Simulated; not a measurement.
Base system: HgSe in the zinc blende structure (space group F-43m, No. 216; a = 6.260 Å).

Calculations: DFT with PBE, PAW potentials and a 420 eV plane-wave cutoff, no spin-orbit coupling.

For the base:

- Pressure: 0.0 GPa
- Band gap: zero

One thing is altered: an isotropic linear strain of +3.00 %, atoms relaxed at fixed cell.

Question: Estimate the effect on the pressure.

Answer: The pressure goes from zero to -3.0 GPa.

Question: Predict the new energy relative to the base.

Answer: The energy increases by 29 meV/atom.

Question: What does the calculation give for the band gap after the change?

Answer: The band gap is still zero.

With Hg present, leaving out spin-orbit coupling can change the band edges. Stability against distortions was not tested. The final runs are not spin-polarised. Zinc blende HgSe is known as a semimetal with inverted bands. Here the highest filled and lowest empty bands meet at Γ in a threefold level, which the cubic symmetry keeps together under isotropic strain.
